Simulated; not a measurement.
Seebeck coefficient (μV/K, mean over directions) of p-type Li₂O₂ (P6_3/mmc) against carrier density, PBEsol, rigid bands. Computed gap 2.20 eV; densities at which minority carriers matter at this gap, or further valleys turn the trend, are left out. Conductivity mass 3.6 mₑ (harmonic mean over directions), N_v = 8.7e20 cm⁻³ at 300 K.

| hole density | 300 K | 500 K |
|---|---|---|
| 1e16 cm⁻³ | 1174 | 1232 |
| 1e17 cm⁻³ | 975 | 1033 |
| 1e18 cm⁻³ | 777 | 835 |
| 3e18 cm⁻³ | [?] | 740 |
| 1e19 cm⁻³ | 578 | 636 |
| 3e19 cm⁻³ | 484 | 542 |
| 1e20 cm⁻³ | [?] | 438 |
| 3e20 cm⁻³ | 287 | 344 |
| 1e21 cm⁻³ | [?] | 243 |

Problem. Complete the blanks.

Solution. 
- 3e18 cm⁻³, 300 K: 682
- 1e20 cm⁻³, 300 K: 380
- 1e21 cm⁻³, 300 K: 188

Rigid bands with a gap fixed in temperature, one relaxation time for all states, no polarons or phonon drag, and whether or not such doping can be reached. Spin-orbit coupling is left out.

Formula and space group known from diffraction (Crystallography Open Database), not checked to be the room-temperature form: Li2O2 (P6_3/mmc).
